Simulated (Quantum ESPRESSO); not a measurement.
**Quantum ESPRESSO run on NiS₂ (R-3m, 3 atoms in the cell): self-consistent single point**

Computed with LDA (PZ), PSlibrary PAW (LDA) pseudopotentials (plane waves; Quantum ESPRESSO 7.5).

Input:

```fortran
&control
  calculation = 'scf'
  prefix = 'NiS2'
  outdir = './tmp/'
  pseudo_dir = './'
  tprnfor = .true.
  tstress = .true.
/
&system
  ibrav = 0
  nat = 3
  ntyp = 2
  ecutwfc = 50
  ecutrho = 300
  occupations = 'fixed'
  nbnd = 15
/
&electrons
  conv_thr = 1.0d-10
/
ATOMIC_SPECIES
Ni    58.6934  Ni.pz-n-kjpaw_psl.1.0.0.UPF
S     32.0600  S.pz-n-kjpaw_psl.1.0.0.UPF
CELL_PARAMETERS bohr
   3.13077530     1.80755397    11.61391661
  -3.13077530     1.80755397    11.61391661
   0.00000000    -3.61510793    11.61391661
ATOMIC_POSITIONS crystal
Ni    0.00000000    0.00000000    0.00000000
S     0.60266300    0.60266300    0.60266300
S     0.39733700    0.39733700    0.39733700
K_POINTS automatic
8 8 8  0 0 0
```

Log, with long lists cut:

```
     file Ni.pz-n-kjpaw_psl.1.0.0.UPF: wavefunction(s)  4S 3D renormalized
     file S.pz-n-kjpaw_psl.1.0.0.UPF: wavefunction(s)  3S 3P renormalized
     Message from routine setup:
     using ibrav=0 with symmetry is DISCOURAGED, use correct ibrav instead
     G-vector sticks info
     --------------------
     sticks:   dense  smooth     PW     G-vecs:    dense   smooth      PW
     Sum        1765    1171    387                34661    18857    3479

     bravais-lattice index     =            0
     lattice parameter (alat)  =      12.1636  a.u.
     unit-cell volume          =     394.3421 (a.u.)^3
     number of atoms/cell      =            3
     number of atomic types    =            2
     number of electrons       =        22.00
     number of Kohn-Sham states=           15
     kinetic-energy cutoff     =      50.0000  Ry
     charge density cutoff     =     300.0000  Ry
     scf convergence threshold =      1.0E-10
     mixing beta               =       0.7000
     number of iterations used =            8  plain     mixing
     Exchange-correlation= SLA  PZ   NOGX NOGC
                           (   1   1   0   0   0   0   0)

     crystal axes: (cart. coord. in units of alat)
               a(1) = (   0.257390   0.148604   0.954813 )
               a(2) = (  -0.257390   0.148604   0.954813 )
               a(3) = (   0.000000  -0.297208   0.954813 )

     reciprocal axes: (cart. coord. in units 2 pi/alat)
               b(1) = (  1.942579  1.121548  0.349109 )
               b(2) = ( -1.942579  1.121548  0.349109 )
               b(3) = (  0.000000 -2.243097  0.349109 )

     ./Ni.pz-n-kjpaw_psl.1.0.0.UPF
     Pseudo is Projector augmented-wave + core cor, Zval = 10.0
     Shape of augmentation charge: PSQ
     Using radial grid of 1195 points,  6 beta functions with:
     Q(r) pseudized with 0 coefficients

     ./S.pz-n-kjpaw_psl.1.0.0.UPF
     Pseudo is Projector augmented-wave + core cor, Zval =  6.0
     Shape of augmentation charge: PSQ
     Using radial grid of 1151 points,  6 beta functions with:
     Q(r) pseudized with 0 coefficients

     atomic species   valence    mass     pseudopotential
     Ni               10.00    58.69340     Ni( 1.00)
     S                 6.00    32.06000     S ( 1.00)

     12 Sym. Ops., with inversion, found

   Cartesian axes

     site n.     atom                  positions (alat units)
         1        Ni     tau(   1) = (   0.0000000   0.0000000   0.0000000  )
         2        S      tau(   2) = (   0.0000000   0.0000000   1.7262909  )
         3        S      tau(   3) = (   0.0000000   0.0000000   1.1381472  )

     number of k points=    65
                       cart. coord. in units 2pi/alat
        k(    1) = (   0.0000000   0.0000000   0.0000000), wk =   0.0039062
        k(    2) = (   0.0000000  -0.2803871   0.0436386), wk =   0.0234375
        k(    3) = (   0.0000000  -0.5607742   0.0872772), wk =   0.0234375
   [... 62 lines left out ...]

     Dense  grid:    34661 G-vectors     FFT dimensions: (  72,  72,  72)

     Smooth grid:    18857 G-vectors     FFT dimensions: (  60,  60,  60)

     Initial potential from superposition of free atoms

     starting charge      21.9997, renormalised to      22.0000

     Self-consistent Calculation

     iteration #  1     ecut=    50.00 Ry     beta= 0.70
     Davidson diagonalization with overlap
     ethr =  1.00E-02,  avg # of iterations =  5.5

     total energy              =    -308.30196575 Ry
     estimated scf accuracy    <       0.26355864 Ry

     iteration #  2     ecut=    50.00 Ry     beta= 0.70
     Davidson diagonalization with overlap
     ethr =  1.20E-03,  avg # of iterations =  5.1

     total energy              =    -307.85994220 Ry
     estimated scf accuracy    <       7.32666461 Ry

     iteration #  3     ecut=    50.00 Ry     beta= 0.70
     Davidson diagonalization with overlap
     ethr =  1.20E-03,  avg # of iterations =  3.3

     total energy              =    -308.48984614 Ry
     estimated scf accuracy    <       0.00453242 Ry

   [... 8 blocks of this kind left out ...]

     iteration # 12     ecut=    50.00 Ry     beta= 0.70
     Davidson diagonalization with overlap
     ethr =  1.30E-12,  avg # of iterations =  2.8

     total energy              =    -308.49507713 Ry
     estimated scf accuracy    <          2.2E-10 Ry

     iteration # 13     ecut=    50.00 Ry     beta= 0.70
     Davidson diagonalization with overlap
     ethr =  1.01E-12,  avg # of iterations =  2.0

     End of self-consistent calculation

          k = 0.0000 0.0000 0.0000 (  2337 PWs)   bands (ev):

    -9.3999  -6.9500  -0.0335   0.9717   0.9717   2.9326   2.9326   3.8928
     5.2536   5.4681   5.4681   7.3753   7.3753  11.4880  11.6790

          k = 0.0000-0.2804 0.0436 (  2335 PWs)   bands (ev):

    -9.1914  -6.8730   0.1659   0.7827   1.0418   2.6856   2.8286   3.7258
     4.8172   5.2852   5.4932   6.6179   7.2411  11.9212  12.4197

   [... 63 blocks of this kind left out ...]

     highest occupied, lowest unoccupied level (ev):     5.5414    5.7596

!    total energy              =    -308.49507713 Ry
     estimated scf accuracy    <          7.5E-12 Ry

     The total energy is the sum of the following terms:
     one-electron contribution =     -81.87882280 Ry
     hartree contribution      =      59.32940365 Ry
     xc contribution           =     -51.03409270 Ry
     ewald contribution        =     -66.73103487 Ry
     one-center paw contrib.   =    -168.18053041 Ry

     convergence has been achieved in  13 iterations

     Forces acting on atoms (cartesian axes, Ry/au):

     atom    1 type  1   force =     0.00000000    0.00000000   -0.00000000
     atom    2 type  2   force =     0.00000000    0.00000000    0.02182918
     atom    3 type  2   force =     0.00000000    0.00000000   -0.02182918

     Total force =     0.030871     Total SCF correction =     0.000002

          total   stress  (Ry/bohr**3)                   (kbar)     P=      -48.16
  -0.00032060   0.00000000   0.00000000          -47.16        0.00        0.00
  -0.00000000  -0.00032060   0.00000000           -0.00      -47.16        0.00
   0.00000000   0.00000000  -0.00034093            0.00        0.00      -50.15

   JOB DONE.
```

The run converged in 13 iterations.

The starting cell comes from a database of computed structures (which also holds hypothetical and non-ambient phases and stackings), without a prior relaxation at this level. Its lattice was rescaled by a random factor within 2.5 % of one. Spin polarisation is off, so a magnetic state, if there is one, cannot be reached. With a pressure of about -5 GPa the cell is away from its equilibrium volume at this level.

Cost on one core of a shared machine: roughly 2 min.
